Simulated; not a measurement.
Base system: Ni₃Si in the Cu3Au type structure (space group Pm-3m, No. 221; a = 3.462 Å; not spin-polarised; relaxed with 0.1 eV smearing). Axes: x, y, z lie along the cube axes.

Method: PBEsol, PAW, 420 eV (no spin-orbit coupling).

Strains are applied to the cell and any free atomic positions relax; under biaxial strain the out-of-plane vector relaxes too.

One change was made to it. Results:

The energy goes up by 39 meV/atom; the volume per atom drops by 0.42 Å³ to 9.95 Å³; the band gap stays zero.

Problem. Name the change that was made.
(A) biaxial strain −4.96 %, plane normal [001], relaxed out of plane
(B) biaxial strain +0.92 %, plane normal [001], relaxed out of plane
(C) uniaxial strain ε_xx = +4.48 %
(D) biaxial strain −3.80 %, plane normal [001], relaxed out of plane

Solution. D, biaxial strain −3.80 %, plane normal [001], relaxed out of plane. For comparison, the energy relative to the base in the other runs: biaxial strain +0.92 %, plane normal [001], relaxed out of plane gives +1.9 meV/atom; uniaxial strain ε_xx = +4.48 % gives +22 meV/atom; biaxial strain −4.96 %, plane normal [001], relaxed out of plane gives +71 meV/atom.

Whether these cells are dynamically stable was not tested. Starting moments died away, wholly or in part, for the base; another magnetic solution may exist. The final runs are not spin-polarised. Ni3Si is a metal, so the zero gap is expected.
